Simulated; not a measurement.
The reference is SiC (space group Pnma, No. 62; a = 5.814 Å, b = 3.125 Å, c = 5.189 Å).

Modification: cell and atoms relaxed at P = 1.5 GPa.

Levels (PAW): PBEsol (420 eV, spin-orbit coupling left out); HSE06 (420 eV, no spin-orbit coupling).

The geometry is relaxed with PBEsol.

* **PBEsol lowest conduction level above the VBM at special points**: U 2.54 eV; Y 2.72 eV; Γ 3.06 eV

Predict the lowest conduction level above the VBM at special points from HSE06.

The lowest conduction level above the VBM at special points goes from U 2.54 eV; Y 2.72 eV; Γ 3.06 eV to U 3.62 eV; Y 3.80 eV; Γ 4.14 eV.

Some levels are single points on a geometry relaxed with another level. HSE06 was sampled on its mesh, a few special points and the semilocal edge points, so its gap is an upper bound. Relaxations can't break the symmetry they start with, and stability was not tested. The base is a generated model structure; SiC need not exist in this form. This is not the ambient-pressure structure of SiC.
